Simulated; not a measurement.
Take BeSe in the zinc blende structure (space group F-43m, No. 216; a = 5.129 Å) as the base.

The other end (x = 1) is BSe in the zinc blende structure (space group F-43m, No. 216; a hypothetical phase, not in the database extracts checked): 14.69 Å³/atom, gap zero; this end may not be an ambient phase.

Computed with PBEsol (plane waves to 420 eV, PAW, no spin-orbit coupling).

B replaces a fraction x of Be; each row is one arrangement (x, atoms in the cell, starting space group or random), fully relaxed.

One change was made to it. Results:

| quantity | base | after |
|---|---|---|
| mixing energy (to 0.01 eV only: unlike meshes or grids) (against an end that may be hypothetical) | – | +0.05 eV/atom |
| band gap | 2.47 eV | zero |
| shortest interatomic distance | 2.221 Å | 2.114 Å |

What was done to the base?
A. x(B) = 0.333, 6 atoms, I-4m2
B. x(B) = 0.333, 6 atoms, Imm2
C. x(B) = 0.5, 8 atoms, P-4m2
D. x(B) = 0.5, 8 atoms, I-42d

D, x(B) = 0.5, 8 atoms, I-42d. For comparison, the mixing energy in the other runs: x(B) = 0.5, 8 atoms, P-4m2 gives -0.06 eV/atom; x(B) = 0.333, 6 atoms, I-4m2 gives -0.03 eV/atom; x(B) = 0.333, 6 atoms, Imm2 gives -0.02 eV/atom.

Each cell is one ordered arrangement of few atoms, which overstates ordering effects compared with a random alloy. Whether these cells are dynamically stable was not tested. The final runs are not spin-polarised. An odd electron count without spin: BSe and Be2BSe3. Under x(B) = 0.5, 8 atoms, P-4m2 and x(B) = 0.333, 6 atoms, Imm2 the cell changed shape strongly on relaxation, but kept its starting space group.

The program is an electronic-structure code.
